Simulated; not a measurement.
**Hypothetical Pm-3n BN: pressure series**

Consider BN (space group Pm-3n, No. 223; a = 4.440 Å; a hypothetical phase, not in the database extracts checked).

Cell and atoms are relaxed at each pressure.

Calculations: PBE (PAW, no spin-orbit coupling).

```json
[
 {"case": "base", "volume per atom": "7.29 Å³", "electron mass": "0.64 mₑ along k, 0.53 mₑ across (off the special points)"},
 {"case": "pressure −2 GPa", "volume per atom": "7.35 Å³", "electron mass": "0.67 mₑ along k, 0.54 mₑ across (off the special points)"},
 {"case": "pressure −1 GPa", "volume per atom": "7.32 Å³", "electron mass": "0.65 mₑ along k, 0.54 mₑ across (off the special points)"},
 {"case": "pressure 0.3 GPa", "volume per atom": "7.29 Å³", "electron mass": "0.64 mₑ along k, 0.53 mₑ across (off the special points)"},
 {"case": "pressure 0.7 GPa", "volume per atom": "7.28 Å³", "electron mass": "0.65 mₑ along k, 0.54 mₑ across (off the special points)"},
 {"case": "pressure 1.5 GPa", "volume per atom": "7.26 Å³", "electron mass": "0.65 mₑ along k, 0.54 mₑ across (off the special points)"},
 {"case": "pressure 3 GPa", "volume per atom": "7.22 Å³", "electron mass": "0.65 mₑ along k, 0.54 mₑ across (off the special points)"},
 {"case": "pressure 5 GPa", "volume per atom": "7.17 Å³", "electron mass": "0.65 mₑ along k, 0.54 mₑ across (off the special points)"},
 {"case": "pressure 7.5 GPa", "volume per atom": "7.12 Å³", "electron mass": "0.66 mₑ along k, 0.55 mₑ across (off the special points)"},
 {"case": "pressure 10 GPa", "volume per atom": "7.06 Å³", "electron mass": "0.64 mₑ along k, 0.53 mₑ across (off the special points)"}
]
```

The levels and masses belong to the bands next to the band gap. Load acts through the strain it causes; cell and atoms are relaxed under it. Masses are band curvatures over ±0.01 Å⁻¹ around the edge. Their uneven changes of a few hundredths of mₑ from row to row are best read as numerical scatter: no trend with pressure is resolved. Along k means along the line from Γ to the band edge. No phonon test of stability was made. No other phases were tried under pressure.
